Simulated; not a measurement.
Unnamed-code run on a (101) slab of YZn (cut from a hypothetical rock-salt parent, space group no. 225, whereas the known YZn has the CsCl structure; 16 atoms in the cell): self-consistent single point.

Computed with PBEsol, default PAW files made with PBE (plane waves; the unnamed code).

```
YZn
1.0
    5.84301     0.00000     0.00000
    0.00000     8.26326     0.00000
    0.00000     0.00000    16.28540
Y Zn
8 8
Cartesian
  0.00000   5.16454   7.09509
  2.92150   3.09872   4.99999
  0.00000   1.03291   7.09509
  2.92150   7.23035   4.99999
  0.00000   1.03291  11.28541
  2.92150   7.23035   9.19031
  0.00000   5.16454  11.28541
  2.92150   3.09872   9.19031
  0.00000   7.23035   4.99999
  2.92150   1.03291   7.09509
  0.00000   3.09872   4.99999
  2.92150   5.16454   7.09509
  0.00000   3.09872   9.19031
  2.92150   5.16454  11.28541
  0.00000   7.23035   9.19031
  2.92150   1.03291  11.28541
```

Reference input (self-consistent single point, DFT, PBEsol, plane waves, default PAW files made with PBE): basis.ecutwfc = 420 eV; kpoints.mp_grid.grid = 4 3 1; hamiltonian.xc = pbesol; hamiltonian.pseudopotentials = {kind: paw} (the program's default PAW files); scf.occupations.method = cold; scf.occupations.width = 0.136 eV. This run's input differs from it in these lines:

```diff
@@ -35,3 +35,3 @@
     method: cold
-    width: 0.136
+    width: 0.3
 output:
```

Output (repeated stretches shortened):

```
SCF iter   1: F=—  HF=-56601.874831 eV  |F-HF|=—  |Δ(HF+E_count)|=         —  Δρ=3.30e-3  dr2=4.31e-1  ethr=1.77e-3  ⟨swp⟩=7.3  Hψ=2464  notcnv=0
all-band conjugate gradients solve this SCF's bands
preconditioner: auto → LDOS
SCF iter   2: F=—  HF=-56601.829147 eV  |F-HF|=—  |Δ(HF+E_count)|=   4.57e-2  S|Δr|=    0.00e0  Δρ=2.54e-3  dr2=5.89e-2  ethr=2.34e-4  ⟨swp⟩=2.0  Hψ=1127  notcnv=0
   [... lines left out ...]
SCF iter   8: F=—  HF=-56601.816463 eV  |F-HF|=—  |Δ(HF+E_count)|=   1.10e-5  S|Δr|=    0.00e0  Δρ=1.40e-5  dr2=2.53e-6  ethr=1.44e-8  ⟨swp⟩=2.0  Hψ=965  notcnv=0
SCF iter   9: F=—  HF=-56601.816463 eV  |F-HF|=—  |Δ(HF+E_count)|=   7.47e-9  S|Δr|=    0.00e0  Δρ=4.17e-6  dr2=1.77e-7  ethr=1.37e-9  ⟨swp⟩=3.0  Hψ=1326  notcnv=0
SCF iter  10: F=-56601.816463 eV  HF=-56601.816463 eV  |F-HF|=9.90e-10  |Δ(HF+E_count)|=   1.55e-8  S|Δr|=    0.00e0  Δρ=1.37e-6  dr2=2.19e-8  ethr=5.43e-11  ⟨swp⟩=9.5  Hψ=2680  notcnv=0
SCF 1 converged in 10 iterations: F = -56601.816463 eV  dr2 = 2.19e-8
Stability not checked (fill_not_monotonic)
Free energy (F): -56601.816463 eV
Internal energy: -56601.723937 eV  (E = F + TS)
E sigma→0 (E₀):  -56601.785621 eV
Entropy (-TS):   -0.092527 eV (-5.783 meV/atom)
Fermi energy:    3.223695 eV
--- Forces (eV/Å), atoms counted from 1 ---
  atom   1  Y      0.00000000     0.00000000    -0.28115782
  atom   2  Y     -0.00000000     0.00000000     0.62588363
  atom   3  Y      0.00000000     0.00000000    -0.28115782
  atom   4  Y      0.00000000     0.00000000     0.62588363
   [... lines left out ...]
  atom  16  Zn     0.00000000     0.00000000    -0.17026786
--- Stress (GPa, compression-positive) ---
       -0.714698       0.000000       0.000000
        0.000000      -2.741709       0.000000
        0.000000       0.000000      -1.492697
  P = ⅓ Tr σ = -1.6497 GPa (-16.497 kbar)
  The stress holds the Pulay correction. Without it, at fixed plane waves, as pw.x and ABINIT print it: P = -1.6602 GPa
```

The run converged in 10 iterations. Against the reference run the free energy drops by 1.9 meV/atom and the largest force goes from 0.649 to 0.626 eV/Å.

The starting cell comes from a database of computed structures (which also holds hypothetical and non-ambient phases and stackings), without a prior relaxation at this level. The slab is cut from that crystal, and its faces are unrelaxed. Its lattice was rescaled in the plane by a random factor within 2.5 % of one.

Keys are those of the unnamed code.
